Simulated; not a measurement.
**Response to strain in AlAs**

Base system: AlAs in the zinc blende structure (space group F-43m, No. 216; a = 5.677 Å). Axes: x, y, z lie along the cube axes.

Strains are applied to the cell and any free atomic positions relax; under stress the whole cell relaxes.

Calculations: DFT with r2SCAN, PAW potentials and a 500 eV plane-wave cutoff, without spin-orbit coupling, earlier PAW set.

Candidates:
(a) strain tensor (xx, yy, zz, yz, xz, xy) = (+2.45, −0.88, −0.45, +0.47, +0.14, +0.77) %
(b) uniaxial stress, 3 GPa tension along z
(c) isotropic strain +1.67 %

Notes on the quantities. energy relative to the base: free energy F.

Problem. Order them by energy relative to the base, highest first.

Solution. (c) isotropic strain +1.67 % (+13 meV/atom), (b) uniaxial stress, 3 GPa tension along z (+7.1 meV/atom), (a) strain tensor (xx, yy, zz, yz, xz, xy) = (+2.45, −0.88, −0.45, +0.47, +0.14, +0.77) % (+5.0 meV/atom)

Beyond what the load breaks, stability against distortions was not tested.
